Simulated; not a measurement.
**What isotropic strain −0.47 % does to SiSe2**

Take SiSe$_{2}$ (space group Ibam, No. 72; a = 6.241 Å, b = 9.999 Å, c = 5.878 Å; made of chains) as the base.

Perturbation: every lattice vector is shortened by 0.47 %; the atoms relax in the strained cell.

All numbers come from r2SCAN, PAW, 500 eV (scalar-relativistic without spin-orbit coupling). Settings: 8×8×8 k-points, 0.05 eV Fermi–Dirac smearing.

The volume per atom drops by 0.429 Å³, from 30.56 Å³ to 30.14 Å³ and the space group remains Ibam (No. 72). The shortest interatomic distance drops by 0.002 Å (2.284 Å → 2.282 Å) and the energy hardly moves. The band gap falls by 0.03 eV, from 2.31 eV to 2.28 eV and the width of the top valence band stays 0.78 eV.

Final structure:

```
CELL_PARAMETERS angstrom
     -3.10576     4.97578     2.92507
      3.10576    -4.97578     2.92507
      3.10576     4.97578    -2.92507
ATOMIC_POSITIONS crystal
  Se 0.87869 0.79565 0.67434
  Se 0.37869 0.70435 0.08303
  Se 0.62131 0.29565 0.91697
  Se 0.12131 0.20435 0.32566
  Si 0.75000 0.75000 0.00000
  Si 0.25000 0.25000 0.00000
```

Cost of the whole job for the changed cell (relaxation, final SCF and bands): very roughly 5 core-minutes.

No phonon test of stability was made. No dispersion term is included, though the crystal is made of layers, chains or molecules, so its spacings can come out too wide.
